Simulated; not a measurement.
Starting structure for a constructed model of the (111)A surface of zinc-blende GaAs, Ga-terminated, As trimer, 2x2 (bottom of the slab: 3 H on 4 bottom sites).

```yaml
crystal:
  lattice:
    - [8.12558, 0.00000, 0.00000]
    - [-4.06279, 7.03696, 0.00000]
    - [0.00000, 0.00000, 31.00000]
  atoms:
    - { symbol: As, position: [0.00000, 0.00000, 0.31357] }
    - { symbol: As, position: [0.50000, 0.00000, 0.31357] }
    - { symbol: As, position: [0.00000, 0.50000, 0.31357] }
    - { symbol: As, position: [0.50000, 0.50000, 0.31357] }
    - { symbol: Ga, position: [0.33333, 0.16667, 0.34032] }
    - { symbol: Ga, position: [0.83333, 0.16667, 0.34032] }
    - { symbol: Ga, position: [0.33333, 0.66667, 0.34032] }
    - { symbol: Ga, position: [0.83333, 0.66667, 0.34032] }
    - { symbol: As, position: [0.33333, 0.16667, 0.42058] }
    - { symbol: As, position: [0.83333, 0.16667, 0.42058] }
    - { symbol: As, position: [0.33333, 0.66667, 0.42058] }
    - { symbol: As, position: [0.83333, 0.66667, 0.42058] }
    - { symbol: Ga, position: [0.16667, 0.33333, 0.44733] }
    - { symbol: Ga, position: [0.66667, 0.33333, 0.44733] }
    - { symbol: Ga, position: [0.16667, 0.83333, 0.44733] }
    - { symbol: Ga, position: [0.66667, 0.83333, 0.44733] }
    - { symbol: As, position: [0.16667, 0.33333, 0.52758] }
    - { symbol: As, position: [0.66667, 0.33333, 0.52758] }
    - { symbol: As, position: [0.16667, 0.83333, 0.52758] }
    - { symbol: As, position: [0.66667, 0.83333, 0.52758] }
    - { symbol: Ga, position: [0.00000, 0.00000, 0.55434] }
    - { symbol: Ga, position: [0.50000, 0.00000, 0.55434] }
    - { symbol: Ga, position: [0.00000, 0.50000, 0.55434] }
    - { symbol: Ga, position: [0.50000, 0.50000, 0.55434] }
    - { symbol: As, position: [0.00000, 0.00000, 0.63459] }
    - { symbol: As, position: [0.50000, 0.00000, 0.63459] }
    - { symbol: As, position: [0.00000, 0.50000, 0.63459] }
    - { symbol: As, position: [0.50000, 0.50000, 0.63459] }
    - { symbol: Ga, position: [0.33333, 0.16667, 0.66134] }
    - { symbol: Ga, position: [0.83333, 0.16667, 0.66134] }
    - { symbol: Ga, position: [0.33333, 0.66667, 0.66134] }
    - { symbol: Ga, position: [0.83333, 0.66667, 0.66134] }
    - { symbol: H, position: [0.00000, 0.00000, 0.26325] }
    - { symbol: H, position: [0.50000, 0.00000, 0.26325] }
    - { symbol: H, position: [0.00000, 0.50000, 0.26325] }
    - { symbol: As, position: [0.40237, 0.09763, 0.73675] }
    - { symbol: As, position: [0.40237, 0.80473, 0.73675] }
    - { symbol: As, position: [0.69527, 0.09763, 0.73675] }
```

Level of theory: PBE (plane waves to 420 eV, PAW).

Set-up: 38 atoms, 14.7 Å thick at the start with caps and adatoms; mesh 3x3x1; 0.025 eV smearing; dipole correction on; 8 atoms held, the rest relaxed; held to the start's symmetry, so lower structures may exist; no spin, no spin-orbit, no U. Held atoms (counted from 1): 9, 10, 11, 12, 13, 14, 15, 16.

Q: Which atoms move most when this structure relaxes, how far, and what energy is gained?

A: the energy falls by 1.71 eV. It is one candidate, not shown to be the stable structure of the face. Moves over a fifth of the largest (Å, atoms counted from 1):

```tsv
atom	Δx	Δy	Δz
Ga32	0.00	0.00	-0.47
As4	0.00	0.00	-0.35
As26	0.00	0.00	-0.29
Ga29	0.19	-0.11	0.10
Ga30	-0.19	-0.11	0.10
Ga31	0.00	0.22	0.10
H33	-0.03	0.02	0.20
H34	0.03	0.02	0.21
H35	0.01	-0.04	0.20
Ga22	0.00	0.00	-0.20
As2	-0.03	-0.02	0.18
Ga5	0.00	0.18	0.00
Ga7	0.16	-0.09	0.00
Ga8	-0.16	-0.09	0.01
As36	-0.05	0.03	0.17
As37	0.00	-0.06	0.17
As38	0.05	0.03	0.17
As1	0.03	-0.02	0.17
As3	0.00	0.03	0.17
As25	0.00	0.08	0.12
As27	0.07	-0.04	0.12
As28	-0.08	-0.04	0.11
```

Path of the relaxation:

| step | E − E_final (eV) |
|---|---|
| 1 | 1.715 |
| 2 | 0.596 |
| 3 | 0.170 |
| 4 | 0.011 |
| 5 | 0.001 |
| 6 | 0.001 |
| 7 | 0.000 |
